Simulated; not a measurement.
# (Cu,Ag)GaSe2: AgCuGa2Se4

A 16-atom cell of (Cu,Ag)GaSe2 started in the chalcopyrite structure, site fractions Cu 0.500, Ag 0.500, short-range order 0.00 in the first shell of the mixed sites (0 is random, a negative value favours unlike neighbours), space group P222_1 at the end, an ordered arrangement that its symmetry holds.

The mixing enthalpy is taken against the end members in the chalcopyrite type, relaxed in the same cell and mesh.

The numbers are results of PBE (plane waves to 420 eV, PAW), not measurements. No spin–orbit coupling; PBE gaps are too small against experiment. Its k-point mesh 4×4×2, Fermi–Dirac width 0.01 eV.

The volume per atom comes out as 24.16 Å³ and the Ga–Se bonds is 2.469 Å on average, from 2.458 to 2.478 (16). The Ag–Se bonds is 2.622 Å on average, from 2.618 to 2.626 (8), the Cu–Se bonds is 2.464 Å on average, from 2.463 to 2.465 (8) and the mixing enthalpy per site of the mixed sublattice is 49 meV. The departure of the mean lattice parameter from Vegard's line is under 0.15 %, inside the noise of the relaxations and the PBE gap over the mesh and listed points off it is closed or nearly so.

```yaml
crystal:
  lattice:
    - [5.85212, 0.00000, 0.00000]
    - [0.00000, 5.82177, 0.00000]
    - [0.00000, 0.00000, 11.34782]
  atoms:
    - { symbol: Ag, position: [0.00000, 0.00000, 0.99358] }
    - { symbol: Cu, position: [0.50000, 0.50000, 0.50671] }
    - { symbol: Ag, position: [0.00000, 0.50000, 0.25642] }
    - { symbol: Cu, position: [0.50000, 0.00000, 0.74329] }
    - { symbol: Ga, position: [0.00000, 0.00000, 0.50394] }
    - { symbol: Ga, position: [0.50000, 0.50000, 0.99552] }
    - { symbol: Ga, position: [0.50000, 0.00000, 0.25448] }
    - { symbol: Ga, position: [0.00000, 0.50000, 0.74606] }
    - { symbol: Se, position: [0.24972, 0.25000, 0.62500] }
    - { symbol: Se, position: [0.72700, 0.75000, 0.12500] }
    - { symbol: Se, position: [0.73658, 0.26041, 0.86352] }
    - { symbol: Se, position: [0.26342, 0.76041, 0.38648] }
    - { symbol: Se, position: [0.27300, 0.25000, 0.12500] }
    - { symbol: Se, position: [0.75028, 0.75000, 0.62500] }
    - { symbol: Se, position: [0.73658, 0.23959, 0.38648] }
    - { symbol: Se, position: [0.26342, 0.73959, 0.86352] }
```
